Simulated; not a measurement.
## Variants of one calculation on a (110) slab of ZnF2 (cut from a parent of space group no. 136; 18 atoms in the cell)

```xyz
18
Lattice="3.1329 0.0000 0.0000 0.0000 6.6510 0.0000 0.0000 0.0000 21.2696" Properties=species:S:1:pos:R:3 pbc="T T T"
Zn     1.4807     1.6223     7.4339
Zn     0.0863     5.0658     7.3105
Zn     1.6193     4.9489    10.6640
Zn    -0.0038     1.6694    10.6115
Zn     1.6561     1.7797    14.0234
Zn    -0.0055     4.9017    13.9127
F     -0.1112     1.5909     5.9304
F     -0.0230     1.6782     8.6646
F      1.5115     3.7493     7.4372
F      1.5610     6.3091     7.2654
F      0.1120     5.0042     9.2349
F      0.0089     4.9449    12.0074
F      1.4864     0.3147    10.5880
F      1.5617     2.9534    10.5240
F     -0.0394     1.7714    12.5996
F      0.0868     1.6032    15.2285
F      1.6327     3.6421    14.0172
F      1.4775     6.3096    13.9734
```

Base run A: PBE, PAW files, self-consistent single point.

Its settings: kpoints.mp_grid.grid = 4 2 1; hamiltonian.xc = pbe; hamiltonian.pseudopotentials = {kind: paw} (the program's default PAW files); scf.occupations.method = fermi_dirac; scf.occupations.width = 0.136 eV.

The starting cell comes from a database of computed structures (which also holds hypothetical and non-ambient phases and stackings), without a prior relaxation at this level. The slab is cut from that crystal, and its faces are unrelaxed. Its atoms were displaced at random. Spin polarisation is off, though cut faces can carry moments; a gap of a slab can lie between surface states. In the base run, forces exceed 1 eV/Å.

ΔF is the free energy per atom less that of run A. A dash stands where there is no value to compare (another energy zero or no entropy term, no result, no spin, no clean gap, or a mesh too coarse for one). 

Run A gave: largest force (eV/Å) 3.029; gap on the mesh (eV) 1.897; k-points 6.

Runs:
- B: kpoints.mp_grid.grid: 4 2 1 → 17 8 1
- C: scf.convergence.dr2_threshold: default (1e-07 eV) → 1e-12 eV
- D: vacuum of 12 angstrom (first run: 12 Å); efield.axis: default → 3; efield.dipole_correction: default → true
- E: vacuum of 22 angstrom (first run: 12 Å)
- F: kpoints.mp_grid.grid: 4 2 1 → 2 1 1; kpoints.mp_grid.shift: default → 0.5 0.5 0
- G: crystal.symmetry.detect: default → false
- H: scf.mixing.algorithm: default (the program chose MSR1) → msr1; scf.mixing.ndim: default → 1
- I: scf.mixing.preconditioner: default (the program chose Resta) → none
- J: scf.mixing.algorithm: default (the program chose MSR1) → broyden; scf.mixing.beta: default → 0.9

### Question
What does run E change against A?

### Answer
The free energy is nearly the same (within 1 meV/atom), the largest force goes from 3.029 to 3.063 eV/Å and the gap on the mesh goes from 1.897 to 1.788 eV.

| run | ΔF (meV/atom) | largest force (eV/Å) | gap on the mesh (eV) | k-points |
|---|---|---|---|---|
| A | 0.00 | 3.029 | 1.897 | 6 |
| B | -0.15 | 3.031 | 1.894 | 69 |
| C | 0.00 | 3.029 | 1.897 | 6 |
| D | 0.61 | 3.111 | 1.624 | 6 |
| E | 0.25 | 3.063 | 1.788 | 6 |
| F | -26.4 | 3.082 | – | 1 |
| G | 0.00 | 3.029 | 1.897 | 6 |
| H | 0.00 | 3.029 | 1.897 | 6 |
| I | 0.00 | 3.029 | 1.897 | 6 |
| J | 0.00 | 3.029 | 1.897 | 6 |

Keys are those of the program.
